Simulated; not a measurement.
PBE against r2SCAN: Os, tensor shear ε_xy = −3.33 %

Consider Os in the hcp (Mg type) structure (space group P6_3/mmc, No. 194; a = 2.7543 Å, c = 4.3474 Å; relaxed with 0.1 eV smearing). Axes: x lies along a and z along c of the hexagonal cell.

(Cell as relaxed with PBE.)

Levels (PAW): PBE (420 eV, spin-orbit coupling left out); r2SCAN (500 eV, no SOC).

Each level relaxes its own structure.

```tsv
base	PBE	r2SCAN
volume per atom	14.28 Å³	14.02 Å³
lattice parameter a	2.754 Å	2.738 Å
band gap	zero	zero
```

One thing is altered: a pure shear with ε_xy = ε_yx = -0.0333; the atoms relax in the strained cell.

| quantity | PBE | r2SCAN |
|---|---|---|
| energy relative to the base (free energy F) | +50 meV/atom | +53 meV/atom |
| stress (xx, yy, zz, yz, xz, xy; compression positive) | (1.3, 3.6, 0.2, 0.0, 0.0, 16.8) GPa | (1.4, 3.8, 0.2, 0.0, 0.0, 18.0) GPa |
| shortest interatomic distance | 2.675 Å | 2.659 Å |

PBE's energy relative to the base lies 2.6 meV/atom below r2SCAN's; PBE's shortest interatomic distance lies 0.016 Å above r2SCAN's (0.6 %). Neither level is exact; r2SCAN is the comparison here, not a measurement.

Stability against distortions was not tested. All final runs are without spin polarisation.
